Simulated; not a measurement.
As on the N site in metastable zinc-blende AlN: one set of geometries, relaxed with PBE, evaluated (PAW, plane waves to 420 eV, 500 eV under r2SCAN) with PBE, r2SCAN.

Details: 64-site cell; 2×2×2 shifted k-points; start: the N site; charged states image-corrected; finite-size errors of tenths of an eV; flagged in the runs: a doubtful potential alignment.

| quantity | PBE | r2SCAN |
|---|---|---|
| host gap (eV) | 3.31 | 3.92 |
| ε(+1/0) above the VBM (eV) | 0.65 | 0.74 |
| largest moment on one atom at charge +1 (μB) | 0.19 | 0.21 |
| neutral formation energy against rhombohedral As, N2 molecule in a box (eV) | 5.27 | 5.29 |

PBE narrows the gap by 0.61 eV against r2SCAN, the highest level run, and puts the +1/0 level slightly closer to the valence-band maximum.

The program is a first-principles code.
